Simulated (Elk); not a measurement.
A self-consistent single point of Zr2Rh (Ibam, 6 atoms in the cell) with Elk.

Level of theory: PBEsol, all-electron FP-LAPW, Elk's shipped species files, APW+lo basis with extra local orbitals run with Elk.

The change in words: lattice scaled by 0.98. Reference geometry:
```
Zr2Rh
1.0
   -3.17011     3.17914     2.77963
    3.17011    -3.17914     2.77963
    3.17011     3.17914    -2.77963
Zr Rh
4 2
Cartesian
  1.06484   5.28971   0.00000
  2.10527  -2.11057   2.77963
  1.06484   1.06857   2.77963
  2.10527   2.11057   0.00000
  3.17011   0.00000   1.38982
  0.00000   3.17914   1.38982
```

Reference input (self-consistent single point, DFT, PBEsol, all-electron FP-LAPW, Elk's shipped species files, APW+lo basis with extra local orbitals): xctype = 22; rgkmax = 7.5; stype = 3; swidth = 0.00183747 Ha; ngridk = 5 5 5; gmaxvr = 14 1/bohr; nxlo = 2; lorbcnd = true; lmaxi = 2. This run's input differs from it in these lines:

```diff
@@ -28,5 +28,5 @@
 avec
-   -5.9906359055    6.0077076913    5.2527394278
-    5.9906359055   -6.0077076913    5.2527394278
-    5.9906359055    6.0077076913   -5.2527394278
+   -5.8708234897    5.8875532351    5.1476838833
+    5.8708234897   -5.8875532351    5.1476838833
+    5.8708234897    5.8875532351   -5.1476838833
```

Log, with long lists cut:

```
│ Self-consistent loop started │
│ Loop number : 1 │
 total energy                :     -23950.4160379
│ Loop number : 2 │
 total energy                :     -23951.6687793
RMS change in Kohn-Sham potential (target) :   0.1883303096     (  0.1000000000E-05)
Absolute change in total energy (target)   :    1.252741422     (  0.1000000000E-03)
│ Loop number : 3 │
 total energy                :     -23953.0202664
RMS change in Kohn-Sham potential (target) :   0.1758564286     (  0.1000000000E-05)
Absolute change in total energy (target)   :    1.664672464     (  0.1000000000E-03)
│ Loop number : 4 │
   [... lines left out ...]
Absolute change in total energy (target)   :   0.2078693178E-03 (  0.1000000000E-03)
│ Loop number : 15 │
 total energy                :     -23954.9021943
RMS change in Kohn-Sham potential (target) :   0.1293792879E-06 (  0.1000000000E-05)
Absolute change in total energy (target)   :   0.1149182899E-03 (  0.1000000000E-03)
│ Loop number : 16 │
 total energy                :     -23954.9022137
RMS change in Kohn-Sham potential (target) :   0.9116071161E-07 (  0.1000000000E-05)
Absolute change in total energy (target)   :   0.4808561789E-04 (  0.1000000000E-03)
Convergence targets achieved

│ Loop number : 17 │

Energies :
 Fermi                       :     0.413324127345
 total energy                :     -23954.9022168

Density of states at Fermi energy :    185.5232753
 (states/Hartree/unit cell)

Estimated indirect band gap :   0.2073146210E-02
 from k-point     11 to k-point     23
Estimated direct band gap   :   0.5230838075E-02
 at k-point     10

Charges :
 core                        :    168.0000000
 valence                     :    82.00000000
 interstitial                :    9.716717585
 muffin-tins (core leakage)
  species :    1 (Zr)
   atom    1                 :    37.93299770     (  0.5474746953E-05)
   atom    2                 :    37.93299770     (  0.5474746953E-05)
   atom    3                 :    37.93299770     (  0.5474746953E-05)
   atom    4                 :    37.93299770     (  0.5474746953E-05)
  species :    2 (Rh)
   atom    1                 :    44.27564581     (  0.2617833061E-07)
   atom    2                 :    44.27564581     (  0.2617833061E-07)
 total in muffin-tins        :    240.2832824
 total calculated charge     :    250.0184846
 total charge                :    250.0000000
 error                       :   0.1848463596E-01

│ Self-consistent loop stopped │
```

The run converged in 17 iterations. The count includes the last loop, which Elk runs after its targets are met. 

The starting cell comes from a database of computed structures (which also holds hypothetical and non-ambient phases and stackings), without a prior relaxation at this level. Its lattice was rescaled by a random factor within 2.5 % of one. For this run, on top of that: lattice scaled by 0.98. Spin polarisation is off. Values depend on the basis (sphere radii, cutoffs, local orbitals), which need not be converged. The log's line on a gap gives a spacing of levels on this mesh, which the program prints for metals too.

Cost on one core of a shared machine: roughly 80 s.
